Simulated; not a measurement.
Grüneisen parameter of some halides and hydrides: functionals against measurement

Computed: quasi-harmonic values at 300 K, zero-point motion included; plane waves, PAW, no spin-orbit coupling.

```tsv
crystal	PBEsol	PBE	r2SCAN	measured
rock salt NaCl	1.76	1.87	1.72	1.56
rock salt LiH	1.20	1.32	1.29	1.28
KI (rock salt, Fm-3m)	1.72	1.81	1.68	1.45
rock salt NaI	1.90	2.17	1.92	1.56
KCl in the rock salt structure	1.72	1.76	1.62	1.45
rock salt KBr	1.71	1.77	1.64	1.45
```

Q: What are the mean and median signed errors and the mean absolute error of each functional over these crystals, which is its worst case, and is the sign systematic?

A: PBEsol: mean +14 %, median +18 %, mean absolute 16 %, worst NaI (+22 %), too high in 5 of 6. PBE: mean +22 %, median +22 %, mean absolute 22 %, worst NaI (+39 %), too high in 6 of 6. r2SCAN: mean +12 %, median +12 %, mean absolute 12 %, worst NaI (+23 %), too high in 6 of 6. The smallest mean absolute error in this sample is r2SCAN's. These misses hold whatever the vibrational approximation and the meshes add; that part was not separated from the functional's. The r2SCAN phonons come from finite displacements on a mesh that can be coarser than the others'. The source of the Grüneisen parameter states no temperature. Its value for NaI looks low beside what the measured thermal expansion, bulk modulus and heat capacity of NaI give, so the misses there are probably overstated, and NaI may not be the true worst case of each functional.

How the rows were picked: 6 drawn at random from 6 crystals of this class, out of a list of well-known materials fixed without regard to these values, that have a measured value near 300 K, finished at all these levels with no failed check and kept their space group (4 more lack a level or, for metals, share no mesh). Not counted are runs whose study broke down (unstable modes, extrapolation, over 7 % swelling), metals on 2×2×2 phonon meshes and crystals kept out of this collection; none was dropped for the size of its miss. The first recommended value of the table was taken, not the nearest; crystal-database cells and sources from 2025 on were not used.

Measured values: Cormac Toher, Corey Oses, Jose J. Plata et al., Physical Review Materials (2017), arXiv:1611.05714.
